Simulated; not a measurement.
## (CsPbCl3)4/(CsGeI3)4 cubic perovskite (001) superlattice on CsPbCl3 (CsPbCl3 and CsGeI3 held in this type, which need not be the stable form; untilted, as the cell's symmetry holds it, where a distortion can lie lower; ending in P4mm with a mean c/a of 1.07, so no longer cubic)

A (001) superlattice of 4 unit cells of CsPbCl3 and 4 of CsGeI3 (both in the cubic perovskite type), in-plane lattice that of CsPbCl3; all Ge atoms relaxed off-centre in the same direction along the normal, so the superlattice is polar, and its gaps are those of this polar state; the cell holds Cs8Cl12Pb4I12Ge4 (CsPbCl3 and CsGeI3 held in this type, which need not be the stable form; untilted, as the cell's symmetry holds it, where a distortion can lie lower; ending in P4mm with a mean c/a of 1.07, so no longer cubic).

Methods: PBE (plane waves to 420 eV, PAW); HSE06 (plane waves to 420 eV, PAW). Geometries and values that name no level are of the first. Scalar-relativistic, without spin–orbit coupling; it strongly lowers lead's empty 6p states, so the gaps here can be far too wide wherever these states form the conduction edge. Its k-point mesh 4×4×1, Fermi–Dirac width 0.01 eV. HSE06 ran on meshes of its own (3×3×1); its edges and gaps are taken over the mesh and over extra points off it, mostly where PBE has its edges.

```
Property                                                                                                                                                                                 Value
-------------------------------------------------------------------------  -------------------------------------------------------------------------------------------------------------------
period                                                                                                                                                                                 49.02 Å
in-plane lattice vector                                                                                                                                                                5.733 Å
strain of bulk CsGeI3 held on this lattice, in plane and along the normal                                                                                                -4.26 %, then +1.72 % (the polar CsGeI3 layers of the superlattice stretch far more along the normal)
PBE gap of the superlattice over the mesh and listed points off it                                                                                                                     0.79 eV
band offsets                                                               not given, since the middle of a layer isn't like its bulk (the averaged potential bends, or planes rumple or pair)
HSE06 gap of the superlattice over the mesh and listed points off it                                                                                                                   0.97 eV
```

```yaml
crystal:
  lattice:
    - [5.73320, 0.00000, 0.00000]
    - [0.00000, 5.73320, 0.00000]
    - [0.00000, 0.00000, 49.02152]
  atoms:
    - { symbol: Cs, position: [0.00000, 0.00000, 0.00612] }
    - { symbol: Cl, position: [0.50000, 0.50000, 0.99922] }
    - { symbol: Pb, position: [0.50000, 0.50000, 0.06202] }
    - { symbol: Cl, position: [0.50000, 0.00000, 0.05674] }
    - { symbol: Cl, position: [0.00000, 0.50000, 0.05674] }
    - { symbol: Cs, position: [0.00000, 0.00000, 0.12659] }
    - { symbol: Cl, position: [0.50000, 0.50000, 0.11801] }
    - { symbol: Pb, position: [0.50000, 0.50000, 0.17984] }
    - { symbol: Cl, position: [0.50000, 0.00000, 0.17457] }
    - { symbol: Cl, position: [0.00000, 0.50000, 0.17457] }
    - { symbol: Cs, position: [0.00000, 0.00000, 0.24566] }
    - { symbol: Cl, position: [0.50000, 0.50000, 0.23638] }
    - { symbol: Pb, position: [0.50000, 0.50000, 0.29819] }
    - { symbol: Cl, position: [0.50000, 0.00000, 0.29319] }
    - { symbol: Cl, position: [0.00000, 0.50000, 0.29319] }
    - { symbol: Cs, position: [0.00000, 0.00000, 0.36401] }
    - { symbol: Cl, position: [0.50000, 0.50000, 0.35482] }
    - { symbol: Pb, position: [0.50000, 0.50000, 0.41640] }
    - { symbol: Cl, position: [0.50000, 0.00000, 0.41106] }
    - { symbol: Cl, position: [0.00000, 0.50000, 0.41106] }
    - { symbol: Cs, position: [0.00000, 0.00000, 0.48573] }
    - { symbol: I, position: [0.50000, 0.50000, 0.48055] }
    - { symbol: Ge, position: [0.50000, 0.50000, 0.55651] }
    - { symbol: I, position: [0.50000, 0.00000, 0.54636] }
    - { symbol: I, position: [0.00000, 0.50000, 0.54636] }
    - { symbol: Cs, position: [0.00000, 0.00000, 0.61288] }
    - { symbol: I, position: [0.50000, 0.50000, 0.61342] }
    - { symbol: Ge, position: [0.50000, 0.50000, 0.68832] }
    - { symbol: I, position: [0.50000, 0.00000, 0.67773] }
    - { symbol: I, position: [0.00000, 0.50000, 0.67773] }
    - { symbol: Cs, position: [0.00000, 0.00000, 0.74397] }
    - { symbol: I, position: [0.50000, 0.50000, 0.74509] }
    - { symbol: Ge, position: [0.50000, 0.50000, 0.81986] }
    - { symbol: I, position: [0.50000, 0.00000, 0.80918] }
    - { symbol: I, position: [0.00000, 0.50000, 0.80918] }
    - { symbol: Cs, position: [0.00000, 0.00000, 0.87595] }
    - { symbol: I, position: [0.50000, 0.50000, 0.87663] }
    - { symbol: Ge, position: [0.50000, 0.50000, 0.94986] }
    - { symbol: I, position: [0.50000, 0.00000, 0.94068] }
    - { symbol: I, position: [0.00000, 0.50000, 0.94068] }
```
